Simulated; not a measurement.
# BaSnO3, pressure series

The reference is BaSnO3 in the cubic perovskite structure (space group Pm-3m, No. 221; a = 4.131 Å).

Cell and atoms are relaxed at each pressure.

Levels (PAW): r2SCAN (500 eV, no SOC); HSE06 (420 eV, no spin-orbit coupling).

Band gaps by level, all at the geometries relaxed with r2SCAN:

```
case               r2SCAN    HSE06
----------------  -------  -------
base              1.56 eV  2.51 eV
pressure −2 GPa   1.40 eV  2.33 eV
pressure 4.2 GPa  1.90 eV  2.86 eV
pressure 9 GPa    2.24 eV  3.22 eV
pressure 18 GPa   2.83 eV  3.83 eV
pressure 30 GPa   3.52 eV  4.55 eV
pressure 45 GPa   4.27 eV  5.30 eV
pressure 60 GPa   4.85 eV  5.83 eV
```

Single points use the geometry relaxed with r2SCAN. The hybrid gap comes from the SCF mesh plus the semilocal run's edge points and a few special points and is an upper bound. Load acts through the strain it causes; cell and atoms are relaxed under it. No phonon test of stability was made. Competing high-pressure phases were not computed.
